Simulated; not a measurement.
Given:

```yaml
crystal:
  lattice:
    - [4.45458, 0.00000, 0.00000]
    - [-2.22729, 3.85778, 0.00000]
    - [0.00000, 0.00000, 6.89097]
  atoms:
    - { symbol: Pb, position: [0.00000, 0.00000, 0.00000] }
    - { symbol: I, position: [0.33333, 0.66667, 0.27717] }
    - { symbol: I, position: [0.66667, 0.33333, 0.72283] }
```

No spin polarisation.

Level of theory: r2SCAN+rVV10, PAW, cutoff 500 eV, spin-orbit coupling left out. k-mesh 8×8×5 (Γ-centred); smearing 0.05 eV (Fermi–Dirac).

Problem. What is the computed gap character?

Solution. Direct at A.

Problem. What pressure (mean of the normal stresses, compression positive) does the calculation give?

Solution. 1.31 GPa.

Problem. What band gap does the calculation give?

Solution. 2.46 eV.

Problem. What is the computed electron mass?

Solution. 0.99 mₑ along k, 0.23 mₑ across (at A).

With I and Pb present, leaving out spin-orbit coupling can change the band edges. The cells carry an imposed strain or load. Masses are band curvatures over ±0.01 Å⁻¹ around the edge. Along k means along the line from Γ to the band edge. Whether these cells are dynamically stable was not tested. The cell was made from PbI₂ in the CdI2 type structure (space group P-3m1, No. 164) by this change: isotropic strain −2.31 %.
